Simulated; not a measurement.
**PBE against PBEsol: CdTe, biaxial strain +3.35 %, plane normal [001], relaxed out of plane**

Consider CdTe in the rock salt structure (space group Fm-3m, No. 225; a = 6.127 Å; relaxed with 0.1 eV smearing). Axes: x, y, z lie along the cube axes.

(Cell as relaxed with PBE.)

Levels (PAW): PBE (420 eV, scalar-relativistic without spin-orbit coupling); PBEsol (420 eV, no spin-orbit coupling).

Each level relaxes its own structure.

```
base                      PBE    PBEsol
-------------------  --------  --------
volume per atom      28.75 Å³  27.01 Å³
lattice parameter a   6.127 Å   6.000 Å
band gap                 zero      zero
```

Modification: tensile biaxial strain of 3.35 % in the plane normal to [001], as in epitaxy on a mismatched substrate; the out-of-plane cell vector and the atoms relax.

| quantity | PBE | PBEsol |
|---|---|---|
| mean in-plane stress (compression positive) | -2.4 GPa | -3.1 GPa |
| ratio −ε⊥/ε∥ | 0.61 | 0.56 |

PBE's in-plane stress lies 0.64 GPa above PBEsol's; PBE's ratio −ε⊥/ε∥ lies 0.05 above PBEsol's. Neither level is exact; PBEsol is the comparison here, not a measurement.

Stability against distortions was not tested. All final runs are without spin polarisation. This is not the structure that CdTe has at room temperature and ambient pressure.
